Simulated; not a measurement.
Start of a relaxation of hcp Zr (0 0 1) on wurtzite ZnO (0 0 1) (film strained to the substrate, started from cuts of the bulks and a machine-learned relaxation; slabs Zn6O6 and Zr4, which can lie off the formulas), prepared with a machine-learned potential:

```xyz
16
Lattice="3.2795 0.0000 -0.0730 1.6397 2.8401 -0.0982 0.2132 0.3432 27.4658" Properties=species:S:1:pos:R:3 pbc="T T T"
Zn     1.3595     0.5204     2.3915
Zn     3.0552     1.4928     4.9425
O      1.4029     0.5339     4.3885
O      3.4403     2.0072    -0.9576
Zn     1.4698     0.5898     7.6642
Zn     3.1483     1.6054    10.2706
O      1.4950     0.6441     9.6728
O      3.0948     1.5231     6.9658
Zn     1.5544     0.7225    12.9809
Zn     3.2592     1.7031    15.6822
O      1.5993     0.7439    14.9892
O      3.1793     1.6545    12.2797
Zr     1.7193     0.7662    17.9177
Zr     1.8498     2.6884    20.3770
Zr     1.9883     0.8774    22.9620
Zr     2.1050     3.3302    25.5464
```

These are PBE (plane waves to 420 eV, PAW) values and carry that method's errors. Spin–orbit coupling is left out; the runs are not spin-polarised. Its k-point mesh 11×11×1, Fermi–Dirac width 0.05 eV.

Held fixed: cell quantities a, b, gamma; free forces relaxed under 0.04 eV/Å.

What does it relax into, and how much energy is released?

The energy falls by 0.216 eV, and the end has space group P1.

```xyz
16
Lattice="3.2793 -0.0002 -0.0810 1.6394 2.8397 -0.1141 0.1568 0.2379 27.9366" Properties=species:S:1:pos:R:3 pbc="T T T"
Zn     1.3222     0.4215     2.5653
Zn     3.0285     1.4366     5.1605
O      1.3736     0.4733     4.5822
O      3.4215     1.7885    -1.1607
Zn     1.4550     0.5586     7.8728
Zn     3.1600     1.5730    10.4556
O      1.5047     0.6094     9.8645
O      3.0779     1.4880     7.1490
Zn     1.5868     0.6947    13.1664
Zn     3.2957     1.7142    15.8368
O      1.6383     0.7484    15.1653
O      3.2099     1.6244    12.4512
Zr     1.7143     0.8293    18.2043
Zr     1.7764     2.7858    20.6254
Zr     1.8466     0.9782    23.2804
Zr     1.9165     2.9497    25.9347
```
